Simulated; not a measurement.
## The (110) surface of CoAl in a 2x2 cell (cut with top plane Al + Co)

Calculation: PBE (plane waves to 420 eV, PAW).

Slab: 32 atoms, 6.2 Å thick at the start (thin: gaps and levels are the slab's own); k 5x4x1, smearing 0.1 eV, dipole-corrected; 16 atoms held, the rest free, from an already relaxed start; held to the start's symmetry, so lower structures may exist; no spin (magnetic order not tried), no spin-orbit, no U.

| Item | Value |
|---|---|
| work function of the top face | 4.84 eV |
| cost | very roughly 7 core-minutes |
